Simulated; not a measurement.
A computed series for AgI: pressure series

Base system: AgI in the rock salt structure (space group Fm-3m, No. 225; a = 6.0312 Å; a model cell, its experimental status unchecked).

Cell and atoms are relaxed at each pressure.

The values are results of PBE-D3(BJ), no spin-orbit coupling, not measurements.

```csv
P (GPa),V (Å³/atom)
-2.00,28.930
-1.01,28.117
0.30,27.237
0.70,27.001
1.49,26.568
3.00,25.847
5.00,25.046
7.50,24.216
10.01,23.517
```

**Question.** Fit a third-order Birch–Murnaghan equation of state.

**Answer.** Least squares on P(V) = (3B₀/2)[(V₀/V)^(7/3) − (V₀/V)^(5/3)]·[1 + (3/4)(B₀′ − 4)((V₀/V)^(2/3) − 1)] gives V₀ = 27.42 Å³/atom, B₀ = 43 GPa and B₀′ = 5.3.

Between the base and pressure 5 GPa the gap moves from 0.55 eV to 0.29 eV, a mean slope of -53 meV/GPa.

With I present, leaving out spin-orbit coupling can change the band edges. Load acts through the strain it causes; cell and atoms are relaxed under it. Stability against distortions was not tested. No other phases were tried under pressure. The base started in Pnma and relaxed to Fm-3m at this level. This is not the structure that AgI has at room temperature and ambient pressure. A zero or small gap of AgI under pressure 5 GPa, AgI under pressure 7.5 GPa and AgI under pressure 10 GPa can be the functional's error rather than a property of the material.
